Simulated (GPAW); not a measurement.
A self-consistent single point of GeO2 (P4_2/mnm, 6 atoms in the cell) with GPAW.

Method: LDA (Perdew-Wang 92), GPAW PAW datasets LDA (gpaw-data 1.0.1) (plane waves; GPAW 25.7.0).

```
CELL_PARAMETERS angstrom
      4.33035     0.00000     0.00000
      0.00000     4.33035     0.00000
      0.00000     0.00000     2.82301
ATOMIC_POSITIONS crystal
  Ge 0.50000 0.50000 0.50000
  Ge 0.00000 0.00000 0.00000
  O  0.69423 0.69423 0.00000
  O  0.30577 0.30577 0.00000
  O  0.80577 0.19423 0.50000
  O  0.19423 0.80577 0.50000
```

Reference input (self-consistent single point, DFT PBE, plane waves, GPAW PAW datasets PBE (gpaw-data 1.0.1)): mode = pw; ecut = 900 eV; xc = PBE; kpts = 4 4 6; mesh shift (steps) = 0 0 0; occupations.name = fermi-dirac; occupations.width = 0.05 eV; nbands = -8; convergence.density = 1e-05 e/electron; convergence.bands = -6; symmetry.symmorphic = false; symmetry.tolerance = 0.0005. This run's input differs from it in these lines:

```diff
@@ -17,3 +17,3 @@
 calc = GPAW(mode={'name': 'pw', 'ecut': 900},
-            xc='PBE',
+            xc='LDA',
             kpts={'size': (4, 4, 6), 'gamma': True},
```

Its files differ too (potentials: GPAW PAW datasets LDA (gpaw-data 1.0.1)).

Output, abridged:

```
     iter     time        total  log10-change:
                         energy   eigst   dens
iter:   1 --:--:--   -50.185587   +0.22
iter:   2 --:--:--   -48.885725   -0.93  -0.75
iter:   3 --:--:--   -45.014874   -0.48  -0.81
iter:   4 --:--:--   -45.075427   -1.01  -1.19
iter:   5 --:--:--   -44.848639   -1.39  -1.37
iter:   6 --:--:--   -44.833993   -2.51  -1.97
iter:   7 --:--:--   -44.837145c  -3.62  -2.24
iter:   8 --:--:--   -44.827037c  -3.15  -2.15
iter:   9 --:--:--   -44.827017c  -4.59  -3.05
iter:  10 --:--:--   -44.826990c  -5.58  -3.15
iter:  11 --:--:--   -44.826949c  -5.41  -3.30
iter:  12 --:--:--   -44.826949c  -6.49  -4.13
iter:  13 --:--:--   -44.826948c  -8.00c -4.42
iter:  14 --:--:--   -44.826948c  -7.69c -4.53
iter:  15 --:--:--   -44.826949c  -6.97  -4.56
iter:  16 --:--:--   -44.826949c  -6.78  -4.31
iter:  17 --:--:--   -44.826948c  -7.38  -4.50
iter:  18 --:--:--   -44.826948c  -9.47c -4.82
iter:  19 --:--:--   -44.826948c  -8.24c -4.89
iter:  20 --:--:--   -44.826948c  -8.37c -5.03c
Converged after 20 iterations.

Dipole moment: (-0.000000, 0.000000, -0.000000) |e|*Ang

Energy contributions relative to reference atoms: (reference = -122147.267702)

Kinetic:        +85.272738
Potential:      -72.835303
External:        +0.000000
XC:             -58.267552
Entropy (-ST):   -0.000000
Local:           +1.003169
SIC:             +0.000000
--------------------------
Free energy:    -44.826948
Extrapolated:   -44.826948

Showing only first 2 kpts
 Kpt  Band  Eigenvalues  Occupancy
  0    14      6.96371    2.00000
  0    15      7.82426    2.00000
  0    16     10.26351    0.00000
  0    17     13.79025    0.00000

  1    14      6.84821    2.00000
  1    15      7.50211    2.00000
  1    16     11.67700    0.00000
  1    17     14.88715    0.00000

Fermi level: 9.21654

Gap: 2.439 eV
Transition (v -> c):
   [... lines left out ...]
  0 Ge    0.00000    0.00000    0.00000
  1 Ge    0.00000    0.00000    0.00000
  2 O     0.20524    0.20524    0.00000
  3 O    -0.20524   -0.20524    0.00000
  4 O    -0.20524    0.20524    0.00000
  5 O     0.20524   -0.20524    0.00000

Stress tensor:
    -0.081218    -0.000000     0.000000
    -0.000000    -0.081218     0.000000
     0.000000     0.000000    -0.115017
Stress (GPa, Voigt): [-13.0125 -13.0125 -18.4278   0.       0.      -0.    ]
```

The run converged in 20 iterations. GPAW prints stress with tension positive. Against the reference run the largest force goes from 0.439 to 0.290 eV/Å and the gap on the mesh goes from 2.546 to 2.439 eV.

At such cutoffs GPAW's stress carries a finite-basis (Pulay) error, which enters relaxed cells too; its log prints stress with tension positive.

The starting cell comes from a database of computed structures (which also holds hypothetical and non-ambient phases and stackings), without a prior relaxation at this level. Its lattice was rescaled by a random factor within 2.5 % of one.

Cost on one core of a shared machine: roughly 80 s.
